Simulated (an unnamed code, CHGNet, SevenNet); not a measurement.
**ZrO₂ (model structure, started from the tetragonal ZrO2 type, P4₂/nmc, No. 137, 6 atoms in the cell; like a known high-temperature phase): properties by level of theory**

```csv
level (code),lattice constant a (Å),c axis length (Å)
CHGNet 0.3.0,3.646,5.287
CHGNet-r²SCAN,(withheld),5.225
SevenNet-0,3.644,(withheld)
LDA (unnamed code),3.557,(withheld)
PBE (unnamed code),3.621,5.284
r²SCAN (unnamed code),(withheld),5.229
```

Question: Fill in the missing entries.

Answer: 
- CHGNet-r²SCAN, lattice constant a (Å): 3.607
- SevenNet-0, c axis length (Å): 5.311
- LDA (unnamed code), c axis length (Å): 5.113
- r²SCAN (unnamed code), lattice constant a (Å): 3.601

The unnamed code's density-functional and Hartree–Fock values are scalar-relativistic unless marked +SOC, with PAW data made under PBE.

A model structure was made by putting elements into a prototype or built by hand; here it ended with the formula and space group of a phase in our tables.
